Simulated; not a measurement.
BaZrO3: energy against volume

BaZrO3 (cubic perovskite, Pm-3m, 14.614 Å³/atom at rest, cube axes along x, y and z) under an equal strain ε along all three axes. PBEsol in a plane-wave DFT program (PAW, default set), 420 eV, 8×8×8 Γ-centred mesh, Fermi-Dirac smearing 0.05 eV; ions are relaxed within the symmetry of each cell.

Here V stands for volume and E for E less E0.

| volume (Å³/atom) | E less E0 (meV/atom) | pressure (GPa) |
|---|---|---|
| 13.338 | ? | ? |
| 13.839 | 22.98 | 10.01 |
| 14.094 | 10.01 | 6.39 |
| 14.352 | 2.36 | 3.06 |
| 14.614 | 0.00 | -0.01 |
| 14.878 | 2.28 | -2.81 |
| 15.146 | 9.20 | -5.39 |
| 15.417 | 20.34 | -7.75 |

**Question.** Fit E against V with the third-order Birch-Murnaghan form, a cubic in V^(-2/3), and predict the withheld value at V = 13.338.

**Answer.** With u = V^(-2/3) - 0.167, the rows have u = 0.006486, 0.004387, 0.002327, 0.000297, -0.001688, -0.003644, -0.005564. Least squares gives E = 0.004 - 357.3·u + 596704·u² + 723141·u³. Residuals (row less fit): -0.006, 0.028, -0.053, 0.049, -0.024, 0.006, 0.000; standard error 0.047 (degrees of freedom: 3). Its minimum lies at u = 0.000299, so V0 = (0.167299)^(-3/2) = 14.61. There d²E/du² = 1195000, so B0 = (4/9) × 14.61^(-7/3) × 1195000 × 0.160218 = 163 GPa (the last factor turns the table's units into GPa). At the withheld row, u = 0.010803, so E = 0.004 - 357.3 × 0.010803 + 596704 × 0.010803² + 723141 × 0.010803³ = 66.694 meV/atom. The calculation gives 66.75 meV/atom, 0.056 meV/atom above the prediction (0.1 % of the range of E with the withheld row included). The row lies outside the fitted rows, so this is an extrapolation. From the scatter of the fitted rows alone, a prediction at this place has a standard error of 0.350 meV/atom, so the miss is 0.2 times that.

The primitive cell can neither tilt nor turn polar against its symmetry, as such crystals can under strain. Other structures, which can take over under pressure, weren't tried. Rows are the converged runs of the series near zero and its far end; series whose fitted rows scatter by over a few per cent of the range, as at a crossing or softening among them, aren't shown in this form.
